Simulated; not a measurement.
Start of a relaxation of (BP)7/(AlN)7 zinc blende (110) superlattice on BP (AlN held in this type, which need not be the stable form):

```
CELL_PARAMETERS angstrom
      3.21619     0.00000     0.00000
      0.00000     4.54849     0.00000
      0.00000     0.00000    21.88245
ATOMIC_POSITIONS crystal
  B  0.00000 0.00000 0.00000
  P  0.50000 0.25000 0.00000
  B  0.50000 0.50000 0.07349
  P  0.00000 0.75000 0.07349
  B  0.00000 0.00000 0.14698
  P  0.50000 0.25000 0.14698
  B  0.50000 0.50000 0.22046
  P  0.00000 0.75000 0.22046
  B  0.00000 0.00000 0.29395
  P  0.50000 0.25000 0.29395
  B  0.50000 0.50000 0.36744
  P  0.00000 0.75000 0.36744
  B  0.00000 0.00000 0.44093
  P  0.50000 0.25000 0.44093
  Al 0.50000 0.50000 0.51236
  N  0.00000 0.75000 0.51236
  Al 0.00000 0.00000 0.58173
  N  0.50000 0.25000 0.58173
  Al 0.50000 0.50000 0.65109
  N  0.00000 0.75000 0.65109
  Al 0.00000 0.00000 0.72046
  N  0.50000 0.25000 0.72046
  Al 0.50000 0.50000 0.78983
  N  0.00000 0.75000 0.78983
  Al 0.00000 0.00000 0.85920
  N  0.50000 0.25000 0.85920
  Al 0.50000 0.50000 0.92857
  N  0.00000 0.75000 0.92857
```

Calculation: PBE (plane waves to 420 eV, PAW). No spin–orbit coupling. Its k-point mesh 7×5×1, Fermi–Dirac width 0.01 eV.

Held fixed: cell quantities a, b, angles; free forces relaxed under 0.02 eV/Å.

Task: What does it relax into, and how much energy is released?

Result: The energy falls by 3.880 eV, and the end has space group Pmm2, which the start had and the run cannot lower.

```
CELL_PARAMETERS angstrom
      3.21619     0.00000     0.00000
      0.00000     4.54849     0.00000
      0.00000     0.00000    22.06842
ATOMIC_POSITIONS crystal
  B  0.00000 0.95083 0.99583
  P  0.50000 0.20382 0.00471
  B  0.50000 0.45141 0.07657
  P  0.00000 0.70128 0.07287
  B  0.00000 0.95304 0.14683
  P  0.50000 0.20248 0.14827
  B  0.50000 0.45132 0.22046
  P  0.00000 0.70131 0.22046
  B  0.00000 0.95304 0.29410
  P  0.50000 0.20248 0.29266
  B  0.50000 0.45141 0.36436
  P  0.00000 0.70128 0.36806
  B  0.00000 0.95083 0.44509
  P  0.50000 0.20382 0.43622
  Al 0.50000 0.55185 0.51391
  N  0.00000 0.78980 0.51005
  Al 0.00000 0.05300 0.58004
  N  0.50000 0.29523 0.58266
  Al 0.50000 0.55096 0.65134
  N  0.00000 0.79644 0.65021
  Al 0.00000 0.05102 0.72046
  N  0.50000 0.29606 0.72046
  Al 0.50000 0.55096 0.78959
  N  0.00000 0.79644 0.79071
  Al 0.00000 0.05300 0.86089
  N  0.50000 0.29523 0.85827
  Al 0.50000 0.55185 0.92702
  N  0.00000 0.78980 0.93088
```
